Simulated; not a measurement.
Start of a relaxation of (Cu,Zn) alloy cell Cu7Zn (face-centred cubic start), prepared with a machine-learned potential:

```xyz
32
Lattice="-0.0002 -0.0008 7.2713 7.2719 0.0000 -0.0002 0.0000 7.2725 -0.0008" Properties=species:S:1:pos:R:3 pbc="T T T"
Cu     3.6397    -0.0123    -0.0106
Cu     5.4684     1.8127    -0.0115
Cu     5.4569    -0.0049     1.8067
Cu    -0.0038    -0.0024     0.0011
Cu     1.8041     1.8219    -0.0121
Cu     3.6345     3.6516    -0.0146
Cu     5.4575     5.4543    -0.0029
Cu     1.8161    -0.0072     1.7913
Zn     3.6350     1.8436     1.7858
Cu     5.4677     3.6343     1.7968
Zn     3.6113     0.0018     3.6581
Cu     5.4550     1.8369     3.6422
Cu     5.4580     0.0016     5.4685
Cu     0.0027     3.6410    -0.0034
Cu     1.8148     5.4510    -0.0009
Cu     0.0010     1.8275     1.8017
Cu     1.8039     3.6494     1.8114
Cu     3.6286     5.4468     1.8017
Zn     0.0251     0.0241     3.6350
Cu     1.8160     1.8419     3.6437
Cu     3.6215     3.6326     3.6456
Zn     5.4586     5.4027     3.6369
Cu     1.8129    -0.0008     5.4868
Cu     3.6353     1.8283     5.4703
Cu     5.4555     3.6221     5.4738
Cu     0.0086     5.4504     1.7999
Cu     0.0146     3.6221     3.6369
Cu     1.8133     5.4326     3.6366
Cu    -0.0003     1.8294     5.4666
Cu     1.8145     3.6374     5.4608
Cu     3.6270     5.4444     5.4719
Cu     0.0079     5.4462     5.4698
```

These are PBE (plane waves to 420 eV, PAW) values and carry that method's errors. Spin–orbit coupling is left out. Its k-point mesh 5×5×5, Fermi–Dirac width 0.05 eV.

Held fixed: nothing of the cell; free forces relaxed under 0.03 eV/Å.

### Question
What does it relax into, and how much energy is released?

### Answer
The energy falls by 0.041 eV, and the end has space group P1.

```xyz
32
Lattice="-0.0013 -0.0024 7.2993 7.3144 0.0000 -0.0013 0.0000 7.3146 -0.0024" Properties=species:S:1:pos:R:3 pbc="T T T"
Cu     3.6598    -0.0101    -0.0111
Cu     5.4994     1.8271    -0.0123
Cu     5.4884    -0.0043     1.8105
Cu    -0.0022    -0.0015    -0.0002
Cu     1.8160     1.8346    -0.0115
Cu     3.6548     3.6710    -0.0151
Cu     5.4890     5.4850    -0.0053
Cu     1.8269    -0.0060     1.7973
Zn     3.6559     1.8564     1.7888
Cu     5.4992     3.6550     1.7998
Zn     3.6287    -0.0006     3.6766
Cu     5.4868     1.8480     3.6558
Cu     5.4900     0.0003     5.4890
Cu     0.0031     3.6603    -0.0047
Cu     1.8255     5.4819    -0.0037
Cu     0.0017     1.8383     1.8075
Cu     1.8159     3.6675     1.8144
Cu     3.6494     5.4752     1.8064
Zn     0.0261     0.0251     3.6497
Cu     1.8265     1.8528     3.6577
Cu     3.6418     3.6524     3.6593
Zn     5.4899     5.4282     3.6493
Cu     1.8216    -0.0017     5.5056
Cu     3.6550     1.8382     5.4934
Cu     5.4874     3.6443     5.4931
Cu     0.0078     5.4791     1.8049
Cu     0.0130     3.6421     3.6504
Cu     1.8221     5.4641     3.6500
Cu     0.0002     1.8391     5.4891
Cu     1.8243     3.6571     5.4819
Cu     3.6475     5.4724     5.4916
Cu     0.0065     5.4751     5.4895
```
